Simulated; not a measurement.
Take HgTe in the zinc blende structure (space group F-43m, No. 216; a = 6.6507 Å) as the base.

The other end (x = 1) is AuTe in the zinc blende structure (space group F-43m, No. 216; a hypothetical phase, not in the database extracts checked): 30.89 Å³/atom, gap zero; this end may not be an ambient phase.

Computed with PBE, spin-orbit coupling left out.

Now apply this change: Au replaces 25.0 % of the Hg, ordered in a cell of 8 atoms (starting symmetry Amm2) and fully relaxed.

Tabulated Pauling electronegativity and covalent radius: Hg 2.00, 1.32 Å; Au 2.54, 1.36 Å.

Starting cell:

```xyz
8
Lattice="0.0000 -3.2804 -3.2804 -6.5608 3.2804 -3.2804 6.5608 3.2804 -3.2804" Properties=species:S:1:pos:R:3 pbc="T T T"
Te    -1.6402     1.6402    -4.9206
Te     1.6402     1.6402    -8.2010
Te     1.6402     1.6402    -1.6402
Te     4.9206     1.6402    -4.9206
Hg     0.0000     0.0000     0.0000
Hg     3.2804     0.0000    -3.2804
Hg     3.2804     3.2804    -6.5608
Au     0.0000     3.2804    -3.2804
```

What does the calculation give for the mean first-shell distances, deviation of the volume from the linear and mixing energy after the change?

The mean first-shell distances is Hg–Te 2.866 Å (end compound 2.880 Å), Au–Te 2.743 Å (end compound 2.717 Å); the deviation of the volume from the linear (Vegard-type) interpolation amounts to -0.8 %; the mixing energy comes out as +0.01 eV/atom (to 0.01 eV only: unlike meshes or grids) (against an end that may be hypothetical).

These are small ordered cells, not random alloys; other orderings at the same x differ. With Hg and Te present, leaving out spin-orbit coupling can change the band edges. Whether these cells are dynamically stable was not tested. The final runs are not spin-polarised. An odd electron count without spin: Hg3AuTe4 and AuTe. HgTe itself is a zero-gap semimetal with inverted bands.
